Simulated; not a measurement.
Given:

```xyz
3
Lattice="0.0000 3.2079 3.1707 3.2079 0.0000 3.1707 3.2079 3.2079 0.0000" Properties=species:S:1:pos:R:3 pbc="T T T"
Mg     4.8118     4.8118     4.7561
Mg     1.6039     1.6039     1.5854
Ge     0.0000     0.0000     0.0000
```

Calculation: PBEsol with spin-orbit coupling, rigid bands (plane waves, PAW). Condition of this run: biaxial stress xx = yy = -1 GPa (compression positive) (the target of the relaxation). Cell: cell and atoms relaxed with PBEsol, then loaded as said.

Is this a good metal at this level?

No. No gap shows, but r2SCAN opens one on the same cell, so the missing gap may be the functional's error (that test had no spin-orbit coupling). N(E_F) = 0.034 states/eV a cell at 300 K and the Drude plasma energy along the best axis is 0.27 eV, several times under that of a simple or noble metal.
